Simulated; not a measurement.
We consider ZrCl₂ (R3m, No. 160), described by r²SCAN+rVV10 (plane waves, PAW).

Numerical settings: plane-wave cutoff 560 eV, 12×12×12 k mesh, Fermi–Dirac smearing 0.01 eV, scalar-relativistic PAW data made under PBE.

Cell (relaxed at this level):

```
CELL_PARAMETERS angstrom
      1.69453     0.97834     6.46177
     -1.69453     0.97834     6.46177
      0.00000    -1.95667     6.46177
ATOMIC_POSITIONS crystal
  Zr 0.00007 0.00007 0.00007
  Cl 0.42175 0.42175 0.42175
  Cl 0.24508 0.24508 0.24508
```

Problem. Estimate the band gap and direct gap at Γ that the calculation returns.

Solution. 
- band gap = 1.07 eV (on the SCF k mesh)
- direct gap at Γ = 2.11 eV

Spin–orbit coupling is not included.

Static lattice: no zero-point or thermal effects.

Computing time: around 6 core-minutes (rough).
